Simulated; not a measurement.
Effective masses and thermopower of KNbO$_{3}$ under load (space group P4/mmm)

```xyz
5
Lattice="3.9698 0.0000 0.0000 0.0000 3.9698 0.0000 0.0000 0.0000 3.9927" Properties=species:S:1:pos:R:3 pbc="T T T"
K      0.0000     0.0000     0.0000
Nb     1.9849     1.9849     1.9963
O      0.0000     1.9849     1.9963
O      1.9849     0.0000     1.9963
O      1.9849     1.9849     0.0000
```

The numbers are results of PBEsol with spin-orbit coupling, rigid bands (plane waves, PAW), not measurements. Condition of this run: biaxial stress xx = yy = 2 GPa (compression positive) (the target of the relaxation). Geometry: cell and atoms relaxed with PBEsol, then loaded as said.

The band gap comes out as 1.50 eV and the electron conductivity mass (300 K, dilute) is 0.46 (x), 0.46 (y), 0.44 (z) mₑ. The hole conductivity mass (300 K, dilute) is 2.1 (x), 2.1 (y), 1.79 (z) mₑ and the effective density of states N_c (300 K) comes out as 2.6e19 cm⁻³. The effective density of states N_v (300 K) is 3.8e20 cm⁻³. The density-of-states mass, electrons is 1.02 mₑ, the density-of-states mass, holes is 6.1 mₑ and the Seebeck coefficient, n-type 1e19 cm⁻³, 300 K is -347 μV/K. The best n-type power factor at 300 K for τ = 10 fs (best axis; densities from 1e16 to 1e21 cm⁻³ tried, whether or not they can be reached) is 26 μW/(cm·K²) at 3e20 cm⁻³ and the Seebeck coefficient, p-type 1e19 cm⁻³, 300 K comes out as 552 μV/K.

Rigid bands; masses and Seebeck coefficients take one relaxation time τ for all states and one kind of carrier; polarons and phonon drag are left out.
